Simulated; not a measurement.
Consider KBr in the rock salt structure (space group Fm-3m, No. 225; a = 6.705 Å). Axes: x, y, z lie along the cube axes.

The values are results of DFT with PBE, PAW potentials and a 420 eV plane-wave cutoff, no spin-orbit coupling, not measurements.

Base values:

```
Item                   Result
-------------  --------------
Electron mass  0.39 mₑ (at Γ)
Band gap              4.31 eV
```

Now apply this change: uniaxial strain ε_zz = −1.00 %, all other strain components held at zero; the atoms relax in the strained cell.

### Question
What happens to the electron mass and band gap?

### Answer
The electron mass is still 0.39 mₑ (at Γ); the band gap grows by 0.02 eV (4.31 eV → 4.33 eV).

Effective masses come from finite differences of ±0.01 Å⁻¹. Stability against distortions was not tested.
